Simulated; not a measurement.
**Si_N in beta Si3N4**

Level of theory: PBE, PAW (plane waves to 420 eV). Cell: 84 sites, 1×1×3 repeats of a cell of 28 atoms; final energies on a 2×2×2 shifted mesh. Site at the start: the N(2) site. Finite-size correction: monopole term and site-potential alignment. Dielectric constants: PBE linear response of the host. Host gap at this level: 4.25 eV. Finite-size and sampling errors can reach tenths of an eV here. Levels are measured in PBE's own, too narrow, gap. Spin–orbit coupling is left out. Each state is the lowest found from its start.

Formation energies E_f are given with the Fermi level at the valence-band maximum. Chemical conditions: N-rich (Δμ(N) = 0.00 eV, Δμ(Si) = -2.47 eV; only phases computed here count, gases as isolated molecules at 0 K); Si-rich (Δμ(N) = -1.86 eV, Δμ(Si) = 0.00 eV; only phases computed here count, gases as isolated molecules at 0 K). Reference phases: N: N2 molecule in a box, Si: silicon.

In at least one state atoms left their starting sites on relaxation (a large move, or an atom on the emptied site), so the name describes the start.

Charges with a result: +4, +3, +2, +1, 0. Others weren't obtained, and one of them could lie lower, also by skipping a charge.

```
charge         moment (μB)  largest move off a lattice site (Å)  image correction with alignment (eV)  E_f, N-rich (eV)  E_f, Si-rich (eV)  above the lowest spin state (eV)
------  ------------------  -----------------------------------  ------------------------------------  ----------------  -----------------  --------------------------------
+4†                    1.0                                 2.04                                  3.11                 –                  –                              0.00
+3†     not spin-polarised                                 1.04                                  2.00                 –                  –                              0.00
+2†                    1.0                                 0.99                                  0.95                 –                  –                              0.00
+1                     0.0                                 0.60                                  0.30              9.11               4.78                              0.00
+1      not spin-polarised                                 0.60                                  0.30              9.11               4.78                              0.00
0                      1.0                                 0.68                                  0.00             10.23               5.90                              0.00
```

† Not settled in this cell, so no level is given: charge +4: carriers not clearly localised, a large or scattered potential alignment, an image correction of 3.1 eV; charge +3: level within 0.1 eV of a band edge or past it; charge +2: level within 0.1 eV of a band edge or past it.

Starting moments that weren't kept: charge +1 began with 2 μB and ended with 0.0.

Transition levels above the valence-band maximum: ε(+1/0) = 1.12 eV. With a charge missing or unsettled, these needn't be thermodynamic levels.

Flagged in the runs: a doubtful potential alignment, a host whose relaxation on this sampling wasn't shown to rest.

All states together cost very roughly 4 core-hours.
